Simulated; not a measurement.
Take NaF in the rock salt structure (space group Fm-3m, No. 225; a = 4.702 Å) as the base. Axes: x, y, z lie along the cube axes.

Method: PBE, PAW, 420 eV (spin-orbit coupling left out).

Free-standing slabs (2 atom(s) a layer) normal to the z axis with 15 Å of vacuum; in-plane cell held at bulk.

One change was made to it. Results:

The band gap falls by 0.465 eV (6.09 eV → 5.62 eV); the gap character comes out as direct at Γ; the excess energy per area of both faces (slab less bulk energy over the cell's area: twice a surface energy) comes out as 0.54 J/m².

Question: Which of these changes matches the shifts?
A) 7 layers
B) 3 layers
C) 4 layers

Answer: C, 4 layers. For comparison, the band gap in the other runs: 3 layers gives 5.57 eV; 7 layers gives 5.68 eV.

Slab and bulk use different k-meshes, which limits the precision of the excess energy. Whether these cells are dynamically stable was not tested. Labels are those of the standard path for the cell's own space group.
